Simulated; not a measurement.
**Convergence study of shifted k-point meshes for CaB6 (P4mm, 7 atoms in the cell)**

```yaml
crystal:
  lattice:
    - [4.17075, 0.00000, 0.00000]
    - [0.00000, 4.17075, 0.00000]
    - [0.00000, 0.00000, 4.17075]
  atoms:
    - { symbol: Ca, position: [0.00000, 0.00000, 0.01199] }
    - { symbol: B, position: [0.79800, 0.50000, 0.50000] }
    - { symbol: B, position: [0.50000, 0.20200, 0.50000] }
    - { symbol: B, position: [0.50000, 0.79800, 0.50000] }
    - { symbol: B, position: [0.20200, 0.50000, 0.50000] }
    - { symbol: B, position: [0.50000, 0.50000, 0.79800] }
    - { symbol: B, position: [0.50000, 0.50000, 0.20200] }
```

Computed with PBE (plane waves, PAW).

Base settings: basis.ecutwfc = 30.9 Ry; kpoints.mp_grid.grid = 6 6 6; hamiltonian.xc = pbe; hamiltonian.pseudopotentials = {kind: paw} (the program's default PAW files); scf.occupations.method = fermi_dirac; scf.occupations.width = 0.0037 Ry.

In this ladder: kpoints.mp_grid.shift = 0.5 0.5 0.5.

Only quantities that move along the ladder and can be compared are tabulated.

The count of work is k-points × plane waves × bands × iterations; it is no time. Core times come from one kind of shared machine, to one figure; runs under 30 s give none.

The starting cell has typed, rounded lattice constants, without a prior relaxation at this level. Its lattice was rescaled by up to half a per cent. One atom was moved a little off its site on purpose. The program's pressure includes its estimate of the finite-basis (Pulay) stress.

```csv
kpoints.mp_grid.grid,free energy less the last step's (meV/atom),pressure (GPa),largest difference of a force vector from the last step's (eV/Å),count of work / last,core time / last (rough)
2 2 2,-189.55,-3.46,0.320,0.00085,–
3 3 3,-20.64,-2.65,0.241,0.0051,–
4 4 4,-7.29,-2.43,0.046,0.0051,–
5 5 5,-1.64,-2.40,0.015,0.015,–
6 6 6,-0.47,-2.38,0.005,0.015,–
7 7 7,-0.06,-2.37,0.010,0.034,–
8 8 8,0.03,-2.37,0.012,0.034,–
9 9 9,0.06,-2.37,0.011,0.063,–
10 10 10,0.07,-2.38,0.009,0.063,–
11 11 11,0.05,-2.38,0.006,0.11,–
13 13 13,0.02,-2.38,0.002,0.17,0.2
14 14 14,0.01,-2.39,0.001,0.17,–
15 15 15,0.01,-2.39,0.000,0.24,0.2
17 17 17,0.00,-2.39,0.000,0.34,0.2
19 19 19,0.00,-2.39,0.000,0.46,0.4
21 21 21,0.00,-2.39,0.000,0.61,0.3
23 23 23,0.00,-2.39,0.000,0.79,0.4
26 26 26,0.00,-2.39,0.000,1.0,1
```

Coarsest kpoints.mp_grid.grid that holds the pressure within 1 GPa of the last step, with all finer ones: 3 3 3, at 0.0051 of the last step's count of work; the step before is off by 1.1 GPa.

Coarsest kpoints.mp_grid.grid that holds the forces within 0.02 eV/Å of the last step, with all finer ones: 5 5 5, at 0.015 of the last step's count of work; the step before is off by 0.046 eV/Å.

Coarsest kpoints.mp_grid.grid that holds the free energy within 5 meV/atom of the last step, with all finer ones: 5 5 5, at 0.015 of the last step's count of work; the step before is off by 7.3 meV/atom.

Keys are those of the program.
